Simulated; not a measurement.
**Li2O, pressure series**

Base system: Li$_{2}$O in the anti-CdI2 type structure (space group P-3m1, No. 164; a = 3.0530 Å, c = 3.4599 Å).

Cell and atoms are relaxed at each pressure.

Computed with plane-wave PAW DFT at the PBE-D3(BJ) level (unnamed code 420 eV), no SOC.

Candidates:
(a) P = 100 GPa
(b) P = 30 GPa
(c) P = 50 GPa
(d) P = 7 GPa
(e) P = −1 GPa

Before the change:

```
Item                            Result
-----------------------------  -------
Width of the top valence band  1.37 eV
```

Question: Order them by width of the top valence band, highest first.

Answer: (a) P = 100 GPa (4.95 eV), (c) P = 50 GPa (3.86 eV), (b) P = 30 GPa (3.25 eV), (d) P = 7 GPa (2.04 eV), (e) P = −1 GPa (1.25 eV)

Relaxations can't break the symmetry they start with, and stability was not tested. The cell may lie outside the range where this phase exists. The base is a generated model structure; Li2O need not exist in this form.
